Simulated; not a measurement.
# A computed series for TlBr: pressure series

Start from TlBr in the CsCl type structure (space group Pm-3m, No. 221; a = 3.840 Å).

Cell and atoms are relaxed at each pressure.

The values are results of Kohn–Sham DFT with the LDA functional, run with PAW and 420 eV plane waves, without spin-orbit coupling, not measurements.

Computed cases, in order: pressure −2 GPa; pressure −1 GPa; 0 GPa (base); pressure 0.9 GPa; pressure 2.1 GPa; pressure 4.5 GPa; pressure 9 GPa; pressure 15 GPa; pressure 22.5 GPa; pressure 30 GPa.

Problem. Between which two neighbouring cases does the band gap open or close?

Solution. Between pressure 9 GPa (0.45 eV) and pressure 15 GPa (zero). The whole series: pressure −2 GPa: 1.57 eV; pressure −1 GPa: 1.46 eV; 0 GPa (base): 1.37 eV; pressure 0.9 GPa: 1.29 eV; pressure 2.1 GPa: 1.19 eV; pressure 4.5 GPa: 0.90 eV; pressure 9 GPa: 0.45 eV; pressure 15 GPa: zero; pressure 22.5 GPa: zero; pressure 30 GPa: zero.

A case with no gap was solved on a k-mesh chosen for an insulator, which is coarse for it. With Tl present, leaving out spin-orbit coupling can change the band edges. Load acts through the strain it causes; cell and atoms are relaxed under it. No phonon test of stability was made. No other phases were tried under pressure. All final runs are without spin polarisation. The zero or small gap of TlBr under pressure 15 GPa and TlBr under pressure 22.5 GPa can change with the level of theory.
